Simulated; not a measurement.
The parent structure is Sr$_{3}$BiN in the anti-perovskite structure (space group Pm-3m, No. 221; a = 5.2241 Å; a cell from a computed database, its experimental status unchecked). Axes: x, y, z lie along the cube axes.

Method: DFT with r2SCAN, PAW potentials and a 500 eV plane-wave cutoff, no spin-orbit coupling, earlier PAW set.

For the base:

| Item | Result |
|---|---|
| Shortest interatomic distance | 4.936 bohr |

The change: the cell is compressed by 2.80 % along z with no lateral relaxation; the atoms relax in the strained cell.

Problem. What happens to the energy relative to the base?

Solution. The energy rises by 7.7 meV/atom.

Symmetry fixes all the atomic positions, so the shortest interatomic distance, Sr–N along z, takes the full strain and shrinks by 0.138 bohr (4.936 bohr → 4.798 bohr).

Stability against distortions was not tested.
